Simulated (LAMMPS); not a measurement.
Consider Ni (fcc), a cell 114 Å long along the (001) normal (6272 atoms) with 54 % of it melted and the whole then held at 1560 K and zero normal pressure in molecular dynamics.

Computed with classical MD, pair style adp, file Ni.adp; code LAMMPS.

```yaml
interface speed (growth positive): 82 ± 3 m/s
direction: the crystal grows
cost: about 10 core-minutes (a rough figure)
```

Potential: file Ni.adp of the LAMMPS distribution; its header cites Mishin et al, Acta Mater, 53, 4029 (2005).

The ± values are statistical; the model's systematic error is not in them.

| t (ps) | crystalline share |
|---|---|
| 0.000 | 0.464 |
| 3.000 | 0.508 |
| 6.000 | 0.553 |
| 9.000 | 0.602 |
| 12.00 | 0.642 |
| 15.00 | 0.670 |
| 18.00 | 0.722 |
| 21.00 | 0.774 |
| 24.00 | 0.810 |
| 27.00 | 0.851 |
| 30.00 | 0.885 |
